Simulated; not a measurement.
# Effect of tensor shear ε_yz = −1.98 % on KTaO3

Take KTaO3 in the cubic perovskite structure (space group Pm-3m, No. 221; a = 3.990 Å) as the base. Axes: x, y, z lie along the cube axes.

Now apply this change: a pure shear with ε_yz = ε_zy = -0.0198; the atoms relax in the strained cell.

All numbers come from an electronic-structure code, r2SCAN, PAW, cutoff 500 eV, no spin-orbit coupling. k-mesh 8×8×8 (Γ-centred); smearing 0.05 eV (Fermi–Dirac).

```tsv
quantity	base	changed	shift
space group	Pm-3m (No. 221)	Cmmm (No. 65)	–
shortest interatomic distance	1.995 Å	1.995 Å	0.000 Å
energy relative to the base (free energy F)	0 meV/atom	+6.7 meV/atom	+6.7 meV/atom
pressure (mean of the normal stresses, compression positive)	0.01 GPa	0.07 GPa	+0.066 GPa
band gap	2.63 eV	2.54 eV	-0.09 eV
gap character	–	indirect, T → Γ	–
smallest direct gap	3.27 eV	3.09 eV	-0.172 eV
stress (xx, yy, zz, yz, xz, xy; compression positive)	–	(0.05, 0.08, 0.08, 4.28, 0.00, 0.00) GPa	–
```

Final structure:

```
CELL_PARAMETERS angstrom
      3.99013     0.00000     0.00000
      0.00000     3.99013    -0.07900
      0.00000    -0.07900     3.99013
ATOMIC_POSITIONS crystal
  K  0.00000 0.00000 0.00000
  Ta 0.50000 0.50000 0.50000
  O  0.00000 0.50000 0.50000
  O  0.50000 0.50000 0.00000
  O  0.50000 0.00000 0.50000
```

With Ta present, leaving out spin-orbit coupling can change the band edges. Whether these cells are dynamically stable was not tested. Labels are those of the standard path for the cell's own space group.
